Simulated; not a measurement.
SrSnO3 (Pm-3m, No. 221, 5 atoms in the cell; start mp-546973; a measured phase of this formula has another space group) was calculated with PBEsol (PAW).

Settings: plane-wave cutoff 520 eV, 8×8×8 k mesh, Fermi–Dirac smearing 0.01 eV, scalar-relativistic PAW data made under PBE.

Cell (relaxed at this level):

SnSrO₃ has the cubic space group Pm-3m (No. 221), the cubic perovskite structure, Pearson symbol cP5. Lattice parameters: a = b = c = 4.0581 Å, α = β = γ = 90.00°. Sr on 1b has 12 O at 2.869 Å (cuboctahedral). Sn on 1a is surrounded by 6 O at 2.029 Å (octahedral). O on 3d has 2 Sn at 2.029 Å and 4 Sr at 2.869 Å (octahedral). (Neighbours: up to the widest gap in distance over summed covalent radii, below 1.35, at either atom; cation-cation and far metal-metal contacts left out.)

Problem. Give the computed band gap and smallest direct gap on the k points sampled.

Solution. 
* **band gap**: 1.38 eV
* **smallest direct gap on the k points sampled**: 2.22 eV

Spin–orbit coupling is not included.

Computed values are for the static lattice.

A start named mp-… is a Materials Project structure, which need not be a measured phase.

The program is a first-principles code.
